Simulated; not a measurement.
# What biaxial strain −0.50 %, plane normal [001], relaxed out of plane does to Mg2Sn

Start from Mg2Sn (space group Fm-3m, No. 225; a = 6.818 Å; relaxed with 0.1 eV smearing). Axes: x, y, z lie along the cube axes.

Modification: biaxial strain −0.50 %, plane normal [001], relaxed out of plane (Cartesian); in-plane vectors clamped, the third vector and the atoms free.

The values are results of DFT with PBE, PAW potentials and a 420 eV plane-wave cutoff, scalar-relativistic without spin-orbit coupling, not measurements. Settings: 15×15×15 k-points, 0.1 eV Fermi–Dirac smearing.

- Volume per atom: 26.24 Å³ (base 26.41 Å³)
- Space group: I4/mmm (No. 139) (base Fm-3m (No. 225))
- Energy relative to the base (free energy F): +0.3 meV/atom
- Band gap: zero (base zero)
- Out-of-plane strain: +0.35 %
- Mean in-plane stress (compression positive): +0.4 GPa

Final structure (turned so that z lies along the plane normal):

```
CELL_PARAMETERS angstrom
      4.79666     0.00000     0.00000
      0.00000     4.79666     0.00000
      2.39833    -2.39833     3.42087
ATOMIC_POSITIONS crystal
  Mg 0.75000 0.75000 0.50000
  Mg 0.25000 0.25000 0.50000
  Sn 0.00000 0.00000 0.00000
```

Cost of the whole job for the changed cell (relaxation, final SCF and bands): very roughly 50 core-seconds.

No phonon test of stability was made.
